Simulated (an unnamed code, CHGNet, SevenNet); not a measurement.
**Ni3Ge (Pm-3m, No. 221; start mp-21008): properties by level of theory**

```tsv
level (code)	lattice constant a (Å)	enthalpy of formation (eV/atom)
CHGNet 0.3.0 (CHGNet)	3.568	(withheld)
CHGNet-r²SCAN (CHGNet)	3.536	(withheld)
SevenNet-0 (SevenNet)	3.566	-0.280
LDA (unnamed code)	(withheld)	-0.355
PBE (unnamed code)	3.578	-0.284
PBE-D3(BJ) (unnamed code)	3.536	-0.342
```

Problem. Complete the blanks.

Solution. 
- CHGNet 0.3.0 (CHGNet), enthalpy of formation (eV/atom): -0.307
- CHGNet-r²SCAN (CHGNet), enthalpy of formation (eV/atom): -0.273
- LDA (unnamed code), lattice constant a (Å): 3.489

Caveats: the energies of CHGNet 0.3.0 hold corrections fitted to measured formation enthalpies (CHGNet 0.3.0); the relaxation could not lower the start's symmetry, so the cell can be a saddle point above a distorted one (CHGNet 0.3.0, CHGNet-r²SCAN, SevenNet-0, LDA, PBE, PBE-D3(BJ)). The unnamed code's density-functional and Hartree–Fock values are scalar-relativistic unless marked +SOC, with PAW data made under PBE.

The crystal itself was run without spin with LDA, PBE, PBE-D3(BJ).

Static lattice: no zero-point or thermal effects.

A start named mp-… is a Materials Project structure, which can be a computed phase never made.
